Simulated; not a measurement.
# (Mg,Zn)O: Mg3ZnO4

A 64-atom cell of (Mg,Zn)O started in the rock salt structure, site fractions Mg 0.750, Zn 0.250, short-range order -0.03 in the first shell of the mixed sites (0 is random, a negative value favours unlike neighbours), space group P1 at the end.

The mixing enthalpy is taken against the end members in the rock salt type (which need not be the stable form of ZnO), relaxed in the same cell and mesh.

Computed with PBE (plane waves to 420 eV, PAW). No spin–orbit coupling; PBE gaps are too small against experiment. Its k-point mesh 2×2×2 shifted by 0.5, 0.5, 0.5, Fermi–Dirac width 0.01 eV.

```
Item                                                                                                    Value
----------------------------------------------------------  -------------------------------------------------
volume per atom                                                                                       9.76 Å³
Mg–O bonds                                                      2.129 Å on average, from 2.107 to 2.144 (144)
O–Zn bonds                                                       2.161 Å on average, from 2.131 to 2.171 (48)
mixing enthalpy per site of the mixed sublattice                                                       -7 meV
departure of the mean lattice parameter from Vegard's line  under 0.15 %, inside the noise of the relaxations
PBE gap over the mesh and listed points off it                                                        3.03 eV
```

```xyz
64
Lattice="8.5442 -0.0012 0.0020 -0.0012 8.5466 0.0017 0.0020 0.0017 8.5499" Properties=species:S:1:pos:R:3 pbc="T T T"
Mg     4.2722    -0.0018     0.0011
Mg     6.4075     2.1358     0.0037
Mg     6.4038    -0.0047     2.1438
Mg    -0.0002    -0.0014     0.0017
Zn     2.1361     2.1261     0.0028
Zn     4.2754     4.2719    -0.0025
Mg     6.4049     6.4091     0.0033
Mg     2.1371    -0.0018     2.1382
Mg     4.2718     2.1375     2.1372
Mg     6.4053     4.2743     2.1405
Zn     4.2672     0.0076     4.2783
Mg     6.4071     2.1350     4.2801
Zn     6.4130     0.0052     6.4235
Zn    -0.0043     4.2771     0.0035
Mg     2.1376     6.4045    -0.0022
Mg    -0.0009     2.1370     2.1374
Mg     2.1378     4.2717     2.1331
Zn     4.2676     6.4098     2.1359
Mg    -0.0017     0.0002     4.2780
Mg     2.1368     2.1382     4.2759
Mg     4.2736     4.2772     4.2746
Zn     6.4137     6.4041     4.2796
Mg     2.1386     0.0008     6.4132
Mg     4.2714     2.1403     6.4164
Mg     6.4093     4.2748     6.4152
Mg    -0.0007     6.4097     2.1384
Mg     0.0011     4.2741     4.2753
Mg     2.1392     6.4114     4.2745
Mg     0.0045     2.1421     6.4168
Zn     2.1388     4.2789     6.4024
Mg     4.2771     6.4138     6.4113
Mg     0.0006     6.4105     6.4146
O      6.4071     2.1384     2.1392
O     -0.0017     4.2720     2.1670
O      0.0002     2.1369     4.2805
O      2.1360     2.1360     2.1638
O      4.2729     4.2473     2.1645
O      6.4315     6.4053     2.1123
O      0.0006     0.0009     2.1396
O      4.2721     2.1641     4.2814
O      6.4090     4.2481     4.2727
O      0.0281     6.4111     4.2812
O      6.4087     2.1662     6.4183
O     -0.0231     4.2754     6.3849
O     -0.0264     2.1083    -0.0022
O      2.1099     6.4082     2.1353
O      4.2694     0.0261     2.1140
O      2.1372     4.2763     4.2430
O      4.2493     6.3895     4.3036
O      6.4306     0.0210     4.2528
O      2.1389     2.1149     6.3886
O      4.2986     4.2745     6.3853
O      6.4105     6.3842     6.4446
O      0.0276     0.0026     6.4138
O      4.2978     2.1086    -0.0031
O      6.4064     4.2736     0.0076
O     -0.0008     6.4382    -0.0036
O      2.1103    -0.0009     4.2706
O      2.1380     6.4359     6.4136
O      4.2498     0.0045     6.4387
O      2.1370     4.2940     0.0235
O      4.2716     6.4358    -0.0294
O      6.4076    -0.0030     0.0340
O      2.1361    -0.0312     0.0055
```
